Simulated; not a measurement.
Consider C in the diamond structure (space group Fd-3m, No. 227).

```yaml
crystal:
  lattice:
    - [0.00000, 1.78014, 1.78014]
    - [1.78014, 0.00000, 1.78014]
    - [1.78014, 1.78014, 0.00000]
  atoms:
    - { symbol: C, position: [0.00000, 0.00000, 0.00000] }
    - { symbol: C, position: [0.25000, 0.25000, 0.25000] }
```

The values are results of r2SCAN (PAW, no spin-orbit coupling), not measurements.

One change was made to it. Results:

| quantity | base | after |
|---|---|---|
| smallest direct gap | 5.90 eV | 5.90 eV |
| band gap | 4.36 eV | 4.36 eV |
| lattice parameter a | 3.560 Å | 3.560 Å |

### Question
Which change produced these results?
A) pressure 10 GPa
B) pressure 0.3 GPa
C) pressure 5 GPa

### Answer
B, pressure 0.3 GPa. For comparison, the lattice parameter a in the other runs: pressure 5 GPa gives 3.547 Å; pressure 10 GPa gives 3.535 Å.

Load acts through the strain it causes; cell and atoms are relaxed under it. Stability against distortions was not tested. No other phases were tried under pressure.
